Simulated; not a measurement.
A periodic model of amorphous indium oxide (In₂₄O₃₅):

```
In24O35
1.0
    9.35091     0.00000     0.00000
    0.00000     9.35091     0.00000
    0.00000     0.00000     9.35091
In O
24 35
Cartesian
  5.67331   5.56434   5.38059
  4.84082   1.22808   0.14127
  3.16862   3.43430   4.96962
  5.80358   3.37551   2.99273
  0.76288   5.53430   0.71469
  2.03866   2.50861   1.62364
  4.53237   4.54074   8.83385
  5.53368   9.12392   3.46617
  9.19143   0.02231   7.68189
  1.50729   3.24303   7.79926
  9.28675   1.55335   4.45227
  2.08160   6.18203   6.38291
  7.89423   2.31359   0.99585
  2.29716   8.99366   3.18281
  8.95312   4.59803   4.19309
  5.70754   8.14543   7.33696
  7.95411   5.70249   7.76775
  9.10975   8.49647   1.36537
  3.01454   0.29016   6.31772
  6.42886   6.58632   1.88439
  8.31354   7.88821   4.96787
  3.02041   7.96538   0.13275
  3.19562   5.67277   2.60676
  6.53294   2.44005   6.68191
  3.52459   5.65130   4.72649
  6.02779   7.81821   5.20818
  0.98524   9.06242   5.02341
  5.30582   3.31174   5.11174
  1.49116   7.35759   2.20299
  4.95744   0.89580   7.20420
  7.91075   7.74717   7.12604
  3.28435   7.73893   7.16860
  1.54433   1.21668   7.44236
  7.62665   4.29525   6.19528
  0.69947   5.27644   7.88845
  3.07743   0.48438   1.29720
  8.08441   0.47920   0.06616
  5.38784   4.81921   1.43229
  4.55075   7.45006   2.57339
  8.11508   6.34080   0.57317
  3.30901   2.83423   9.25982
  3.16039   4.32529   6.98808
  7.95801   0.99093   6.00824
  5.16479   8.39775   9.34373
  0.37056   3.20874   0.31260
  3.56121   3.38180   2.90403
  5.73216   5.88133   7.55690
  5.93985   1.43220   2.05570
  0.94880   8.04848   8.97062
  6.30592   2.86376   8.80213
  6.94834   5.41676   3.65297
  8.00975   2.88114   3.15622
  2.95578   5.82318   0.43262
  3.73677   0.62795   4.37346
  7.61061   8.29898   2.93747
  1.06746   3.17210   5.27492
  1.17619   4.58555   2.57253
  0.32557   6.29569   5.17220
  0.67892   1.00534   2.50501
```

The numbers are results of PBE, scalar-relativistic without spin-orbit coupling (plane waves to 420 eV, PAW), not measurements. Neutral PBE cell, relaxed at the zone centre alone; sampling for pressure and energy: a 2×2×2 Γ-centred mesh; Fermi-Dirac width 0.02 eV; no spin polarisation. The usual formal charges leave 2 electrons over, so the level spacing at the Fermi energy parts defect or band states and needn't be the band gap.

Preparation: random packing, a CHGNet melt and quench, and a DFT relaxation. O atoms were pushed apart under 1.9 Å during the dynamics, to hinder bonds among them. The hot cell started wider than the set density and was brought back towards it in steps. It is the lowest in DFT energy of 2 quenches. It is a model cell: composition and starting density were chosen by hand, and all elements were melted together. No dispersion term was used. A short ab initio anneal came between quench and relaxation. Its density started from a set value of 6.41 and ended at 6.73 g/cm³. Cooling (nominally 88 K/ps over its main leg) ran many orders faster than in experiment, which tends to leave more defects and strain. A cell of this size samples the disorder only roughly. The volume was free in the relaxation, at fixed shape.

Problem. Give the pressure and the energy against reference phases, and say whether a band gap is left on a 2×2×2 mesh.

Solution. 
```yaml
Pressure on a 2×2×2 Γ-centred mesh: 2.4 kbar
Largest force and stress component on that mesh (the relaxation ran on the zone centre alone): 0.15 eV/Å and 2.3 GPa
Energy relative to bixbyite In2O3 + tetragonal indium (lowest mix at this level among the phases computed, not always the ambient ones): 0.160 eV/atom
Band gap on a 2×2×2 Γ-centred mesh (PBE): none (the bands on either side of the electron count overlap by 0.95 eV)
```

Problem. At PBE and the zone centre, how localised are the states just below and above the Fermi level (participation number: the atoms over which a state spreads)?

Solution. The highest filled state is spread over 50.5 atoms' worth, largest on O44, with weights by element (charge in smoothed Voronoi cells) O 0.62, In 0.38. The lowest empty state is spread over 22.4 atoms' worth, largest on In3, with weights by element (charge in smoothed Voronoi cells) O 0.60, In 0.40.

The spare electrons fill defect levels or the bottom of the conduction band, and on the 2×2×2 mesh a band is filled at some k-points and empty at others. At the zone centre alone, filled and empty levels lie 3.09 eV apart, which is a result of that sampling and no band gap.

Bonds are counted up to In-In 3.12 Å, In-O 2.72 Å, O-O 1.58 Å. Two cations that share two anions don't count as bonded, nor two that share one unless they lie closer than In-In 3.04 Å.
